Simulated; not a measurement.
Consider CdSe in the zinc blende structure (space group F-43m, No. 216; a = 6.1333 Å). Axes: x, y, z lie along the cube axes.

All numbers come from r2SCAN/PAW, spin-orbit coupling left out.

One change was made to it. Results:

```json
[
 {"quantity": "electron mass (principal values)", "base": "0.093 mₑ (at Γ)", "after": "0.089 mₑ (at Γ)"},
 {"quantity": "energy relative to the base (free energy F)", "base": "0 meV/atom", "after": "+6.1 meV/atom"},
 {"quantity": "band gap", "base": "1.04 eV", "after": "0.96 eV"},
 {"quantity": "gap character", "base": "direct at Γ", "after": "direct at Γ"}
]
```

Q: Which of these changes matches the shifts?
(A) strain tensor (xx, yy, zz, yz, xz, xy) = (−0.85, +0.12, −1.99, +0.73, +0.26, −0.49) %
(B) uniaxial strain ε_zz = +0.70 %
(C) isotropic strain +1.24 %

A: C, isotropic strain +1.24 %. For comparison, the band gap in the other runs: strain tensor (xx, yy, zz, yz, xz, xy) = (−0.85, +0.12, −1.99, +0.73, +0.26, −0.49) % gives 1.04 eV; uniaxial strain ε_zz = +0.70 % gives 1.02 eV.

Masses are band curvatures over ±0.01 Å⁻¹ around the edge. Relaxations started from symmetric cells, and stability against distortions was not tested. Labels are those of the standard path for the cell's own space group.
